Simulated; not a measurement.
Start of a relaxation of Ga(P,Sb) alloy cell Ga8P5Sb3 (zinc blende start), prepared with a machine-learned potential:

```xyz
16
Lattice="0.0270 5.7532 5.7532 5.7532 0.0270 5.7532 5.7532 5.7532 0.0270" Properties=species:S:1:pos:R:3 pbc="T T T"
Ga    -0.0938    -0.1218    -0.0938
Ga     3.1084     2.8918     0.0287
Ga     2.9930     0.1299     2.9930
Ga     5.6594     2.7963     2.7683
Ga     0.0287     2.8918     3.1084
Ga     2.8575     5.7206     2.8575
Ga     2.7683     2.7963     5.6594
Ga     5.7819     5.9985     5.7819
Sb     1.3996     1.4411     1.3995
P      4.3262     4.3292     1.4661
P      4.3404     1.4774     4.3404
Sb     7.1527     4.2897     4.3312
P      1.4661     4.3292     4.3262
P      4.3280     7.1911     4.3280
Sb     4.3312     4.2897     7.1527
P      7.2193     7.2163     7.2193
```

Level of theory: PBE (plane waves to 420 eV, PAW). Scalar-relativistic, without spin–orbit coupling. Its k-point mesh 4×4×4, Fermi–Dirac width 0.01 eV.

Held fixed: nothing of the cell; free forces relaxed under 0.03 eV/Å.

### Question
What does it relax into, and how much energy is released?

### Answer
The energy falls by 0.195 eV, and the end has space group R3m, which the start had and the run cannot lower.

```xyz
16
Lattice="0.0125 5.7876 5.7876 5.7876 0.0125 5.7876 5.7876 5.7876 0.0125" Properties=species:S:1:pos:R:3 pbc="T T T"
Ga    -0.0715    -0.0865    -0.0715
Ga     3.0636     2.8924     0.0048
Ga     2.9916     0.1040     2.9916
Ga     5.7161     2.8285     2.8136
Ga     0.0048     2.8924     3.0636
Ga     2.8876     5.7751     2.8876
Ga     2.8136     2.8285     5.7161
Ga     5.7925     5.9637     5.7925
Sb     1.4447     1.4486     1.4447
P      4.3450     4.3285     1.4409
P      4.3503     1.4627     4.3503
Sb     7.2324     4.3448     4.3487
P      1.4409     4.3285     4.3450
P      4.3502     7.2378     4.3502
Sb     4.3487     4.3448     7.2324
P      7.2285     7.2450     7.2285
```
